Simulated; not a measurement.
Start from ZnCu₂SnS₄ (space group I-4, No. 82; a = 5.374 Å, c = 10.755 Å). Axes: x, y, z lie along a, b, c of the conventional cell.

Calculations: PBEsol, no spin-orbit coupling.

Modification: the cell is scaled by 0.9775 in all directions, atoms relaxed at fixed cell.

Question: Predict the stress tensor and what it implies for the stiffness.

Answer: Stress of the strained cell less that of the base (GPa, compression positive):
```
   6.43    0.00    0.00
   0.00    6.43    0.00
   0.00    0.00    6.44
```

Then B = −ΔP/(ΔV/V₀) with ΔV/V₀ = -0.0660 gives secant stiffness values (nonlinear terms included at this strain): B (at held cell shape, above the free-shape value) ≈ 97 GPa.

As a check, the harmonic strain energy −½ V₀ Δσ:ε is 26 meV/atom; the computed energy rise is 24 meV/atom.

No phonon test of stability was made. The final runs are not spin-polarised.
